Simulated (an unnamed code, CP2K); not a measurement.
An unnamed-code input for a self-consistent single point of ZrSe2 (P-3m1, 3 atoms in the cell) (DFT, PBEsol, plane waves, PAW files made with PBE):

Unnamed-code input:
```yaml
# ZrSe2
crystal:
  lattice:
    - [3.74293000, 0.00000000, 0.00000000]
    - [-1.87146500, 3.24147300, 0.00000000]
    - [0.00000000, 0.00000000, 6.28535200]
  atoms:
    - { symbol: Zr, position: [0.00000000, 0.00000000, 0.00000000] }
    - { symbol: Se, position: [0.66666700, 0.33333300, 0.75588000] }
    - { symbol: Se, position: [0.33333300, 0.66666700, 0.24412000] }
kpoints:
  mp_grid:
    grid: [8, 8, 4]
hamiltonian:
  xc: pbesol
  pseudopotentials:
    paw: { folder: ./paw }
    kind: paw
scf:
  occupations:
    method: fermi_dirac
    width: 0.0037 Ry
output:
  forces: true
  eigenvalues: true
  stress: true
```

**Question.** Write the same calculation as an input for CP2K.

**Answer.** One input that does it (others would too):

```
&GLOBAL
  PROJECT scf
  RUN_TYPE ENERGY_FORCE
  PRINT_LEVEL MEDIUM
&END GLOBAL
&FORCE_EVAL
  METHOD Quickstep
  STRESS_TENSOR ANALYTICAL
  &DFT
    BASIS_SET_FILE_NAME BASIS_MOLOPT
    POTENTIAL_FILE_NAME GTH_POTENTIALS
    &QS
      METHOD GPW
      EPS_DEFAULT 1E-10
    &END QS
    &MGRID
      CUTOFF 500
      REL_CUTOFF 60
      NGRIDS 5
    &END MGRID
    &SCF
      SCF_GUESS ATOMIC
      EPS_SCF 1E-7
      MAX_SCF 100
      ADDED_MOS 5
      &DIAGONALIZATION
        ALGORITHM STANDARD
      &END DIAGONALIZATION
      &MIXING
        METHOD BROYDEN_MIXING
        ALPHA 0.3
        NBUFFER 10
        BETA 1.5
      &END MIXING
      &SMEAR ON
        METHOD FERMI_DIRAC
        ELECTRONIC_TEMPERATURE [K] 580.23
      &END SMEAR
    &END SCF
    &KPOINTS
      SCHEME MONKHORST-PACK 8 8 4
      GAMMA_CENTERED T
    &END KPOINTS
    &XC
      &XC_FUNCTIONAL
        &PBE
          PARAMETRIZATION PBESOL
        &END PBE
      &END XC_FUNCTIONAL
    &END XC
    &PRINT
      &MO
        EIGENVALUES T
        OCCUPATION_NUMBERS T
        NDIGITS 8
        FILENAME mo
        &EACH
          QS_SCF 0
        &END EACH
        ADD_LAST NUMERIC
      &END MO
      &MULLIKEN ON
      &END MULLIKEN
    &END PRINT
  &END DFT
  &SUBSYS
    &CELL
      ABC 3.74293000 3.74293046 6.28535200
      ALPHA_BETA_GAMMA 90.00000000 90.00000000 119.99999590
      PERIODIC XYZ
    &END CELL
    &COORD
      SCALED
      Zr       0.00000000     0.00000000     0.00000000
      Se       0.66666700     0.33333300     0.75588000
      Se       0.33333300     0.66666700     0.24412000
    &END COORD
    &KIND Zr
      BASIS_SET DZVP-MOLOPT-SR-GTH-q12
      POTENTIAL GTH-PBE-q12
    &END KIND
    &KIND Se
      BASIS_SET DZVP-MOLOPT-SR-GTH-q6
      POTENTIAL GTH-PBE-q6
    &END KIND
  &END SUBSYS
  &PRINT
    &FORCES ON
    &END FORCES
    &STRESS_TENSOR ON
    &END STRESS_TENSOR
  &END PRINT
&END FORCE_EVAL
```

Basis, cutoffs, solver keys and any potentials are the target program's own. This input uses DFT PBEsol, GPW, DZVP-MOLOPT-SR-GTH basis, GTH-PBE potentials (GTH_POTENTIALS). The width in Ry is rounded to four decimals.

The starting cell comes from a database of computed structures (which also holds hypothetical and non-ambient phases and stackings), without a prior relaxation at this level. Its lattice was rescaled by a random factor within 2.5 % of one.
